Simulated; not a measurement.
The reference is CdS in the zinc blende structure (space group F-43m, No. 216; a = 5.927 Å). Axes: x, y, z lie along the cube axes.

(Cell as relaxed with PBE.)

Levels (PAW, earlier PAW set): PBE (420 eV, scalar-relativistic without spin-orbit coupling); PBEsol (420 eV, spin-orbit coupling left out).

Each level relaxes its own structure.

```
base                      PBE    PBEsol
-------------------  --------  --------
volume per atom      26.03 Å³  24.70 Å³
lattice parameter a  592.7 pm  582.5 pm
band gap              1.04 eV   1.01 eV
```

Now apply this change: biaxial strain +3.14 %, plane normal [001], relaxed out of plane (Cartesian); in-plane vectors clamped, the third vector and the atoms free.

```json
[
 {"quantity": "gap character", "PBE": "direct at Γ", "PBEsol": "…"},
 {"quantity": "volume per atom", "PBE": "26.42 Å³", "PBEsol": "…"}
]
```

### Question
Predict the PBEsol column.

### Answer

- gap character, PBEsol: direct at Γ
- volume per atom, PBEsol: 25.01 Å³

PBE's volume per atom lies 1.41 Å³ above PBEsol's (5.6 %); the two agree on the gap character. Neither level is exact; PBEsol is the comparison here, not a measurement.

Gaps are Kohn–Sham eigenvalue differences; semilocal functionals usually give less than the measured gap. Whether these cells are dynamically stable was not tested. Labels are those of the standard path for the cell's own space group.
